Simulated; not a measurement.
## Bi2Se3: stacking variants

The reference is Bi2Se3 in the Bi2Te3 type structure (space group R-3m, No. 166; a = 4.082 Å, c = 27.664 Å (hexagonal axes)).

Each stacking is fully relaxed; shifts [u, v] are in units of the layer's in-plane vectors (at 120° in hexagonal layers), while a₁, a₂ are such vectors taken at 60°.

Method: PBEsol-D3(BJ), no spin-orbit coupling, earlier PAW set.

Notes on the quantities. gap character: in this cell's own zone, which can be folded; energy relative to the base: σ→0; to 0.01 eV only: unlike meshes or grids.

| change | band gap | gap character | energy relative to the base |
|---|---|---|---|
| base | zero | – | 0.00 eV/atom |
| two layers a cell, second shifted by (a₁+a₂)/3, start P-3m1 | 0.25 eV | direct at Γ | +0.03 eV/atom |
| one layer a cell, next layer shifted by [0, 0], start P-3m1 | 0.11 eV | direct at Γ | +0.02 eV/atom |
| two layers a cell, second turned by 180° and shifted by (a₁+a₂)/3, start P6_3mc | 0.19 eV | direct at Γ | +0.01 eV/atom |
| two layers a cell, second turned by 180° and shifted by [0, 0], start P6_3/mmc | 0.41 eV | indirect, Γ–M (29 % along) → Γ | +0.05 eV/atom |
| one layer a cell, next layer shifted by (a₁+a₂)/3, start R-3m | … | – | +0.05 eV/atom |

Task: What belongs in the blanks?

Result: 
- one layer a cell, next layer shifted by (a₁+a₂)/3, start R-3m, band gap: 0.40 eV

Spin-orbit coupling, missing from the scalar runs, can matter with Bi. Stability against distortions was not tested. The final runs are not spin-polarised. Gaps under 0.05 eV, about the width of the smearing, are given as zero. A zero or small gap of Bi2Se3 can be the functional's error rather than a property of the material. k-point labels follow each cell's own Brillouin zone.
